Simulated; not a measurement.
## Short convergence ladders for TlBr (Pm-3m, 2 atoms in the cell)

```xyz
2
Lattice="4.0020 0.0000 0.0000 0.0000 4.0020 0.0000 0.0000 0.0000 4.0020" Properties=species:S:1:pos:R:3 pbc="T T T"
Tl     0.0000     0.0000     0.0000
Br     2.0010     2.0010     2.0010
```

Base method: LDA (PW92), default PAW files made with PBE (plane waves).

Base settings: basis.ecutwfc = 420 eV; kpoints.mp_grid.grid = 6 6 6; hamiltonian.xc = lda; hamiltonian.pseudopotentials = {kind: paw} (the program's default PAW files); scf.occupations.method = fermi_dirac; scf.occupations.width = 0.01 eV.

The count of work is k-points × plane waves × bands × iterations; it is no time. Core times come from one kind of shared machine, to one figure; runs under 30 s give none.

**Zone-centre phonons against the cutoff**

In this ladder: scf.occupations.method = fixed; scf.occupations.width = default; phonons.method = dfpt; phonons.dielectric = true; phonons.rigid_motions = translations.

The mesh stays at the base's, so the ladder's end is converged at best in this setting alone.

Only quantities that move along the ladder and can be compared are tabulated.

ε∞ and Born charges come from denser meshes that the program picks itself.

| basis.ecutwfc | largest Born charge (mean of the diagonal) (e) | mean ε∞ |
|---|---|---|
| 210 eV | 2.049 | 6.164 |
| 250 eV | 2.101 | 6.214 |
| 295 eV | 2.110 | 6.223 |
| 355 eV | 2.111 | 6.225 |
| 420 eV | 2.110 | 6.225 |
| 505 eV | 2.110 | 6.225 |
| 630 eV | 2.110 | 6.225 |

Coarsest basis.ecutwfc that holds the largest Born charge (mean of the diagonal) within 0.02 e of the last step, with all finer ones: 250 eV; the step before is off by 0.061 e.

Coarsest basis.ecutwfc that holds the mean ε∞ within 0.02 of the last step, with all finer ones: 250 eV; the step before is off by 0.061.

**The force threshold of a relaxation**

On TlBr (P4mm, 2 atoms in the cell): one atom moved by 0.15 angstrom. The atoms do not go back to the cubic sites: in this stretched cell, held fixed, they relax to a polar P4mm structure slightly lower in energy than the cubic one.

In this ladder: relax = atoms.

The mesh stays at the base's, so the ladder's end is converged at best in this setting alone.

Only quantities that move along the ladder and can be compared are tabulated.

| relax.f_tol | free energy less the last step's (meV/atom) | largest force left (eV/Å) | relaxation steps |
|---|---|---|---|
| 0.2 eV/Å | 0.08 | 0.0103 | 8 |
| 0.1 eV/Å | 0.08 | 0.0103 | 8 |
| 0.05 eV/Å | 0.08 | 0.0103 | 8 |
| 0.03 eV/Å | 0.08 | 0.0103 | 8 |
| 0.02 eV/Å | 0.08 | 0.0103 | 8 |
| 0.01 eV/Å | 0.01 | 0.0030 | 7 |
| 0.005 eV/Å | 0.00 | 0.0003 | 8 |
| 0.002 eV/Å | 0.00 | 0.0006 | 6 |
| 0.001 eV/Å | 0.00 | 0.0000 | 7 |

Coarsest relax.f_tol that holds the largest force left within 0.005 eV/Å of the last step, with all finer ones: 0.01 eV/Å; the step before is off by 0.010 eV/Å.

Coarsest relax.f_tol that holds the free energy within 0.05 meV/atom of the last step, with all finer ones: 0.01 eV/Å; the step before is off by 0.08 meV/atom.

**The size of the supercell around a displaced atom**

On TlBr (Pm-3m, 4 atoms in the cell), and larger cells.

Steps: 2 x 1 x 1 supercell, one Tl atom moved by 0.02 angstrom along z; 2 x 2 x 1 supercell, one Tl atom moved by 0.02 angstrom along z; and so on, with the mesh thinned in proportion.

Only quantities that move along the ladder and can be compared are tabulated.

```tsv
atoms	largest change of a force by the displacement (eV/Å)	count of work / last	core time / last (rough)
4	0.0026	0.025	–
8	0.0031	0.044	–
16	0.0124	0.087	–
24	0.0125	0.26	0.3
36	0.0124	0.44	0.5
54	0.0105	1.0	1
```

Smallest size that holds the largest change of a force by the displacement within 0.005 eV/Å of the last step, with all finer ones: 16, at 0.087 of the last step's count of work; the step before is off by 0.0074 eV/Å.

On the base run: the starting cell has typed, rounded lattice constants, without a prior relaxation at this level. Its lattice was rescaled by up to half a per cent. In the base run, with a pressure of about -3 GPa the cell is away from its equilibrium volume at this level.

Keys are those of the program.
